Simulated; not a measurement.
**L1₀ (CuAu-type) CuAu: elastic constant C12 by level of theory**

No measured value is used here. C12 refers to the axes of the two-atom tetragonal cell (P4/mmm, a ≈ 2.8 Å), not to those of the four-atom fcc-like cell, which are turned by 45° about c and give another C12.

| level (code) | value (GPa) | cell (Å³/atom) |
|---|---|---|
| LDA | 172 | 13.78 |
| PBE | 128 | 15.00 |
| PBEsol | ? | 14.21 |
| r²SCAN | 149 | 14.53 |
| HSE06 | 109 | 14.80 |

### Question
Some entries are withheld; supply them.

### Answer

- PBEsol, value (GPa): 151

Density-functional levels without +SOC have no spin–orbit coupling. HSE06: hybrids on metals are sensitive to the k mesh, and this one ran on 12×12×10 points against 24×24×18 for the other levels, so part of its difference may come from the mesh. Each level is taken at its own relaxed cell. Cutoffs and k meshes differ between the levels. The program's density-functional and Hartree–Fock values are scalar-relativistic unless marked +SOC, with PAW data made under PBE.
